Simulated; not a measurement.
The reference is NbN in the rock salt structure (space group Fm-3m, No. 225; a = 4.411 Å). Axes: x, y, z lie along the cube axes.

Calculations: r2SCAN, PAW, 500 eV (no spin-orbit coupling).

Modification: a free-standing slab of 3 layers (6 atoms, 2 a layer) is cut normal to the z axis, with 15 Å of vacuum and the in-plane cell held at bulk.

What happens to the excess energy per area of both faces and change of the spacing d12 from its bulk value of 2.206 Å?

The excess energy per area of both faces (slab less bulk energy over the cell's area: twice a surface energy) is 3.0 J/m² (uncertain by up to 0.10 J/m²); the change of the spacing d12 from its bulk value of 2.206 Å amounts to -0.4 %.

The excess energy carries the mismatch between the slab's and the bulk's meshes. Stability against distortions was not tested. All final runs are without spin polarisation.
